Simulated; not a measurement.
The band gap in a series of structures.

Cell A: BaH2 (Pnma), 12 atoms in the cell, k-point mesh 8×6×4 on the run's own vectors.
```yaml
crystal:
  lattice:
    - [0.00000, -4.15225, 0.00000]
    - [-6.80478, 0.00000, 0.00000]
    - [0.00000, 0.00000, -7.85666]
  atoms:
    - { symbol: Ba, position: [0.75000, 0.23912, 0.61329] }
    - { symbol: Ba, position: [0.25000, 0.76088, 0.38671] }
    - { symbol: Ba, position: [0.25000, 0.26088, 0.11329] }
    - { symbol: Ba, position: [0.75000, 0.73912, 0.88671] }
    - { symbol: H, position: [0.75000, 0.47168, 0.31953] }
    - { symbol: H, position: [0.25000, 0.52832, 0.68047] }
    - { symbol: H, position: [0.25000, 0.02832, 0.81953] }
    - { symbol: H, position: [0.75000, 0.97168, 0.18047] }
    - { symbol: H, position: [0.25000, 0.64563, 0.07091] }
    - { symbol: H, position: [0.75000, 0.35437, 0.92909] }
    - { symbol: H, position: [0.75000, 0.85437, 0.57091] }
    - { symbol: H, position: [0.25000, 0.14563, 0.42909] }
```

Cell B: BaH2 (P6₃/mmc), 6 atoms in the cell; this is a structure built by hand that this text hasn't matched to a measured one, k-point mesh 12×12×6 on the run's own vectors.
```xyz
6
Lattice="4.4384 0.0000 0.0000 -2.2192 3.8437 0.0000 0.0000 0.0000 5.9917" Properties=species:S:1:pos:R:3 pbc="T T T"
Ba     0.0000     2.5625     1.4979
Ba     2.2192     1.2812     4.4938
H      2.2192     1.2812     1.4979
H      0.0000     2.5625     4.4938
H      0.0000     0.0000     0.0000
H      0.0000     0.0000     2.9959
```

Plane-wave PAW calculations with the program, its default PAW set, cutoff 420 eV, 500 eV for r2SCAN. The structures are at rest with r2SCAN; other levels are single points on them. HSE06 runs on coarser k-point meshes, which give the r2SCAN gaps of the finer ones within 0.03 eV. Neutral cells; Fermi-Dirac smearing of at most 0.05 eV in the solids, energies taken to zero width. The lattices are those relaxed with r2SCAN, so at other levels the solids can be strained, which adds to the spread. The structures are the rest points that the relaxations reached, not proven lowest. The runs are scalar-relativistic, without spin-orbit coupling. A dispersion term ran beside these levels; it doesn't touch the electrons. Gaps are highest filled to lowest empty Kohn-Sham level on the run's k-point mesh, states of defects and surfaces included; edges off the mesh make the true gap smaller, and under 0.08 eV counts as none.

### Question
Give the band gap (eV) at the level HSE06, cell by cell.

### Answer
| system | HSE06 |
|---|---|
| A | 3.91 |
| B | 2.67 |

With HSE06 the value of A exceeds that of B by 1.24 eV.

### Question
And at the other levels?

### Answer
```
system           r2SCAN
------  ---------------
A       3.34 (indirect)
B       2.29 (indirect)
```

With r2SCAN the value of A exceeds that of B by 1.05 eV.
